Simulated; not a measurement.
A structure of hcp Ru (1 0 0) on tetragonal BaTiO3 (1 1 0) (film strained to the substrate, faces as cut) off equilibrium:

```yaml
crystal:
  lattice:
    - [5.63665, 0.00003, -0.01500]
    - [0.00009, 4.20092, 0.18725]
    - [0.87422, 0.73244, 23.14093]
  atoms:
    - { symbol: Ba, position: [0.18243, 0.11387, 0.09032] }
    - { symbol: Ti, position: [0.68421, 0.63684, 0.09804] }
    - { symbol: O, position: [0.68229, 0.06111, 0.10074] }
    - { symbol: O, position: [0.93367, 0.61009, 0.03810] }
    - { symbol: O, position: [0.44244, 0.60534, 0.04071] }
    - { symbol: Ba, position: [0.66423, 0.06443, 0.21957] }
    - { symbol: Ti, position: [0.16695, 0.58394, 0.21526] }
    - { symbol: O, position: [0.16406, 0.01503, 0.21670] }
    - { symbol: O, position: [0.42099, 0.55399, 0.15810] }
    - { symbol: O, position: [0.92633, 0.55217, 0.15829] }
    - { symbol: Ba, position: [0.14313, 0.02010, 0.33696] }
    - { symbol: Ti, position: [0.64518, 0.53810, 0.33865] }
    - { symbol: O, position: [0.64293, 0.96901, 0.34193] }
    - { symbol: O, position: [0.90244, 0.51366, 0.28099] }
    - { symbol: O, position: [0.40459, 0.51302, 0.27998] }
    - { symbol: Ba, position: [0.62542, 0.96415, 0.46322] }
    - { symbol: Ti, position: [0.13050, 0.49704, 0.45715] }
    - { symbol: O, position: [0.12426, 0.92296, 0.45762] }
    - { symbol: O, position: [0.38257, 0.46164, 0.40120] }
    - { symbol: O, position: [0.87433, 0.46051, 0.40482] }
    - { symbol: O, position: [0.90843, 0.39452, 0.52916] }
    - { symbol: O, position: [0.38137, 0.42732, 0.51830] }
    - { symbol: Ru, position: [0.14558, 0.84674, 0.65510] }
    - { symbol: Ru, position: [0.64442, 0.84857, 0.65901] }
    - { symbol: Ru, position: [0.19488, 0.37994, 0.58997] }
    - { symbol: Ru, position: [0.69500, 0.37797, 0.59658] }
    - { symbol: Ru, position: [0.89668, 0.80842, 0.75855] }
    - { symbol: Ru, position: [0.38533, 0.80971, 0.75645] }
    - { symbol: Ru, position: [0.87813, 0.33309, 0.69379] }
    - { symbol: Ru, position: [0.37342, 0.33456, 0.69201] }
    - { symbol: Ru, position: [0.59384, 0.77080, 0.85512] }
    - { symbol: Ru, position: [0.10792, 0.76927, 0.85985] }
    - { symbol: Ru, position: [0.63027, 0.29535, 0.79226] }
    - { symbol: Ru, position: [0.13538, 0.29454, 0.79590] }
    - { symbol: Ru, position: [0.44162, 0.72249, 0.95899] }
    - { symbol: Ru, position: [0.89155, 0.71775, 0.95678] }
    - { symbol: Ru, position: [0.35122, 0.25149, 0.89992] }
    - { symbol: Ru, position: [0.85406, 0.25033, 0.89349] }
```

Calculation: PBE (plane waves to 420 eV, PAW). Spin–orbit coupling is left out; the runs are not spin-polarised. Its k-point mesh 6×7×1, Fermi–Dirac width 0.05 eV.

What forces act on the atoms (eV/Å, in the order given), and what is the pressure?


```tsv
atom	Fx	Fy	Fz
Ba1	0.016	0.053	-0.346
Ti2	-0.083	0.239	0.017
O3	0.037	-0.095	0.222
O4	-0.037	0.282	-0.666
O5	-0.056	0.350	-0.484
Ba6	0.001	0.066	-0.298
Ti7	0.032	0.022	-0.294
O8	0.010	-0.048	0.061
O9	-0.155	0.028	0.304
O10	0.088	0.029	0.185
Ba11	0.062	0.019	0.286
Ti12	-0.021	-0.055	0.126
O13	0.024	-0.079	-0.088
O14	-0.056	0.033	0.088
O15	0.045	0.018	0.047
Ba16	0.020	-0.013	0.369
Ti17	0.051	0.042	0.059
O18	0.019	-0.186	-0.156
O19	0.039	0.040	-0.187
O20	-0.081	0.018	-0.266
O21	0.190	0.074	0.394
O22	0.348	-0.149	0.400
Ru23	-0.350	0.168	-0.100
Ru24	-0.417	0.082	-0.163
Ru25	-0.304	-0.073	0.121
Ru26	-0.769	-0.021	-0.648
Ru27	-0.162	-0.030	-0.104
Ru28	-0.274	-0.049	-0.029
Ru29	0.757	0.084	-0.273
Ru30	0.743	0.019	-0.183
Ru31	0.912	-0.082	0.525
Ru32	0.702	-0.043	0.390
Ru33	-0.099	0.023	0.057
Ru34	0.081	-0.046	-0.017
Ru35	-0.919	-0.380	0.444
Ru36	-0.884	-0.352	0.277
Ru37	0.556	-0.037	-0.130
Ru38	-0.065	0.049	0.057
```

Pressure: -1.65 GPa.
